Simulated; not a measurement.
A computed series for NaI: pressure series

The reference is NaI in the rock salt structure (space group Fm-3m, No. 225; a = 6.4021 Å).

Cell and atoms are relaxed at each pressure.

Method: PBEsol (plane waves to 420 eV, PAW, no spin-orbit coupling).

```csv
change,shortest interatomic distance,band gap,width of the top valence band,density
base,320.1 pm,3.60 eV,1.00 eV,3.79 g/cm³
pressure −2 GPa,339.9 pm,3.19 eV,0.72 eV,3.17 g/cm³
pressure −1 GPa,327.6 pm,3.42 eV,0.88 eV,3.54 g/cm³
pressure 0.3 GPa,318.3 pm,3.64 eV,1.03 eV,3.86 g/cm³
pressure 0.7 GPa,316.1 pm,3.70 eV,1.07 eV,3.94 g/cm³
pressure 1.5 GPa,312.4 pm,3.81 eV,1.15 eV,4.08 g/cm³
pressure 3 GPa,306.7 pm,3.99 eV,1.27 eV,4.32 g/cm³
pressure 5 GPa,300.8 pm,4.20 eV,1.41 eV,4.57 g/cm³
pressure 7.5 GPa,295.0 pm,4.43 eV,1.56 eV,4.85 g/cm³
pressure 10 GPa,290.5 pm,4.58 eV,1.69 eV,5.08 g/cm³
```

Spin-orbit coupling, missing from the scalar runs, can matter with I. Load acts through the strain it causes; cell and atoms are relaxed under it. Whether these cells are dynamically stable was not tested. Competing high-pressure phases were not computed.

The program is an electronic-structure code.
